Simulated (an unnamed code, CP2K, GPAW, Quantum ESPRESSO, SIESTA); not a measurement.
**TaSeS (P3m1, 3 atoms in the cell) computed with different codes at matched settings**

Self-consistent single point.

```yaml
crystal:
  lattice:
    - [3.45908, 0.00000, 0.00000]
    - [-1.72954, 2.99565, 0.00000]
    - [0.00000, 0.00000, 6.44795]
  atoms:
    - { symbol: Ta, position: [0.00000, 0.00000, 0.01060] }
    - { symbol: Se, position: [0.66667, 0.33333, 0.74391] }
    - { symbol: S, position: [0.33333, 0.66667, 0.24549] }
```

Shared settings, as the unnamed code writes them: kpoints.mp_grid.grid = 9 9 4; scf.occupations.method = gaussian; scf.occupations.width = 0.02 Ry. Potentials and cutoffs stand in the table.

```
code                                                                                                                                 model  pressure (GPa)  largest force (eV/Å)       cutoff
----------------  ------------------------------------------------------------------------------------------------------------------------  --------------  --------------------  -----------
unnamed                                                                                                LDA (PW92), PAW files made with PBE           -8.96                 0.928      default
Quantum ESPRESSO                                                                       LDA (PZ), GBRV 1.5 ultrasoft (LDA) pseudopotentials           -9.42                 0.908        40 Ry
GPAW                                                                         LDA (Perdew-Wang 92), GPAW PAW datasets LDA (gpaw-data 1.0.1)           -9.02                 0.927       550 eV
CP2K                                                  LDA (Pade form), GPW, DZVP-MOLOPT-SR-GTH basis, GTH-PADE potentials (GTH_POTENTIALS)          -11.00                 1.062  grid 500 Ry
SIESTA            LDA PW92, numerical atomic orbitals DZP, PseudoDojo LDA standard norm-conserving potentials (rewritten from UPF to PSML)           -8.43                 0.831  grid 300 Ry
```

Size of the force on each atom (eV/Å): Sizes of forces hide their directions.

```
code                Ta1    Se2     S3
----------------  -----  -----  -----
unnamed           0.007  0.928  0.921
Quantum ESPRESSO  0.002  0.908  0.906
GPAW              0.002  0.925  0.927
CP2K              0.014  1.048  1.062
SIESTA            0.747  0.084  0.831
```

On the unnamed code's run: spin-orbit coupling is off. Spin polarisation is off; with an odd number of electrons in the cell that forces a metal, and a magnetic state may lie lower.

The spread over the programs that give each value: pressure within 2.57 GPa; largest force within 0.231 eV/Å.

CP2K and SIESTA use small atom-centred bases, whose incompleteness enters pressures, forces and empty levels differently from a plane-wave cutoff. The unnamed code's pressure is given at a fixed set of plane waves, as the other plane-wave codes print theirs. The same LDA comes in different parametrisations, which differ slightly. In the pressure, CP2K (by 1.98) lies more than 1 GPa from the median of the plane-wave programs. In the force vectors, CP2K (by 0.140) and SIESTA (by 0.840) lie more than 0.08 eV/Å from the median of the plane-wave programs.

The starting cell comes from a database of computed structures (which also holds hypothetical and non-ambient phases and stackings), without a prior relaxation at this level. Its lattice was rescaled by a random factor within 2.5 % of one.

Left out of this page: Elk (not drawn, or without a comparable value).

Keys are those of the unnamed code.
